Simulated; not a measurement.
```
Cu4ScY3O8
1.0
    3.47972     6.02819    -0.00189
    3.48071    -6.02876     0.00003
   -1.73848    -1.00369    -5.70470
Y Sc Cu O
3 1 4 8
Direct
  0.50000   0.25000   0.50000
  0.50000   0.75000   0.50000
  0.00000   0.25000   0.50000
  0.00000   0.75000   0.50000
  0.00000   0.51961   0.00000
  0.00000   0.98039   0.00000
  0.51456   0.50728   0.00157
  0.48544   0.99272   0.99843
  0.09901   0.03745   0.32078
  0.09901   0.56157   0.32078
  0.60645   0.05323   0.31920
  0.62325   0.56163   0.32147
  0.90099   0.46255   0.67922
  0.90099   0.93843   0.67922
  0.39355   0.44677   0.68080
  0.37675   0.93837   0.67853
```

Methods: PBE (plane waves to 420 eV, PAW); HSE06 (plane waves to 420 eV, PAW). Geometries and values that name no level are of the first. Scalar-relativistic, without spin–orbit coupling; PBE gaps are too small against experiment. Its k-point mesh 5×4×4, Fermi–Dirac width 0.01 eV. HSE06 ran on meshes of its own (3×3×3); its edges and gaps are taken over the mesh and over extra points off it, mostly where PBE has its edges.

Q: Give the composition and order of this alloy cell, and its volume, bond lengths and gap.

A: A 16-atom cell of Cu(Sc,Y)O2 started in the delafossite structure, site fractions Sc 0.250, Y 0.750, short-range order -0.33 in the first shell of the mixed sites (0 is random, a negative value favours unlike neighbours), space group C2/m at the end, an ordered arrangement that its symmetry holds.
```
Item                                                                                  Result
----------------------------------------------  --------------------------------------------
volume per atom                                                                     14.96 Å³
Cu–Y bonds                                      3.512 Å on average, from 3.473 to 3.559 (18)
O–Y bonds                                       2.285 Å on average, from 2.259 to 2.300 (18)
Cu–O bonds                                       1.830 Å on average, from 1.825 to 1.832 (8)
Cu–Sc bonds                                      3.427 Å on average, from 3.423 to 3.435 (6)
PBE gap over the mesh and listed points off it                                       2.51 eV
HSE06 gap (3×3×3 mesh)                                                               3.75 eV
```
